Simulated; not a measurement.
Defect migration in spinel MgAl2O4: interstitial Na, charge state +1. The step: several atoms move together, Na the farthest; the atom moves 2.90 Å along (0.00, -0.25, -0.25) of the unit cell; the moving atom starts with neighbours 2 Mg at 2.10; 6 O at 2.15 Å and ends with 2 Mg at 2.10; 6 O at 2.15 Å. A PBE band (plane-wave PAW, the Γ point alone, 56 host sites, 32 SCF runs with any check of the saddle's order, static, no finite-size correction) gives a forward barrier of 2.17 eV. The saddle point's order was not checked, and it lies on a symmetry element of the cell, where a band can be held. The charge state is imposed; whether it is stable for some Fermi level was not computed. Sites that were not tried may lie lower.

Single points at the band's start and saddle point can refine it. Rough cost of one point, in units of the band's mean SCF on the same machine:

| Level | Cost of one point |
|---|---|
| PBE, a 2×2×2 k-point mesh shifted by half a step | about 6 |
| r2SCAN at 500 eV, the Γ point alone | about 3 |

Task: Which of these move the barrier by more than 0.1 eV, and how far does each move it?

Result: Not one does. PBE, a 2×2×2 k-point mesh shifted by half a step: +0.02 eV; r2SCAN at 500 eV, the Γ point alone: +0.07 eV. Each functional is compared with PBE at the same k-points.

The program is a code for electronic structure.
